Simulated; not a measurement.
ZnS (F-43m) under biaxial stress in (001) (compression positive): electron conductivity mass by PBE with spin-orbit coupling, rigid bands (plane waves, PAW). The unloaded cell, whose axes the loads refer to:

```cif
data_S4Zn4
_chemical_formula_sum 'Zn4 S4'
_space_group_name_H-M_alt 'F-43m'
_space_group_IT_number 216
_space_group_name_Hall 'F -4 2 3'
_cell_length_a 5.35651
_cell_length_b 5.35651
_cell_length_c 5.35651
_cell_angle_alpha 90.000
_cell_angle_beta 90.000
_cell_angle_gamma 90.000
loop_
_atom_site_label
_atom_site_type_symbol
_atom_site_symmetry_multiplicity
_atom_site_Wyckoff_symbol
_atom_site_fract_x
_atom_site_fract_y
_atom_site_fract_z
_atom_site_occupancy
Zn1 Zn 4 a 0.00000 0.00000 0.00000 1
S1 S 4 d 0.75000 0.75000 0.75000 1
```
(The calculation used a cell of 2 atoms; values per cell refer to that cell.)

```
biaxial stress in (001) (compression positive) (GPa)  volume per atom (Å³)  electron conductivity mass (mₑ)
----------------------------------------------------  --------------------  -------------------------------
-4                                                                   19.83                            0.179
-3                                                                   19.69                            0.182
-2                                                                   19.53                            0.185
-1                                                                   19.37                                ?
0                                                                    19.21                            0.189
1                                                                    19.05                            0.190
2                                                                    18.89                            0.192
```

**Question.** Fit a straight line to ln(electron conductivity mass) against the load over the rows given, and predict the row at -1 GPa.

**Answer.** The means are x̄ = -1.000 GPa and ȳ = -1.6814; Σ(x − x̄)(y − ȳ) = 0.3178 and Σ(x − x̄)² = 28.00, so the slope is 1.13 % per GPa, and the rows given lie within 0.54 % of the line. At -1 GPa the line gives 0.186 mₑ; the calculation gives 0.187 mₑ, 0.48 % from it.

Masses are for dilute carriers at 300 K, harmonic means over directions unless an axis is named. Stresses and pressures are the targets of the relaxation. The structure type is held at every load. Geometry: cell and atoms relaxed with PBEsol.
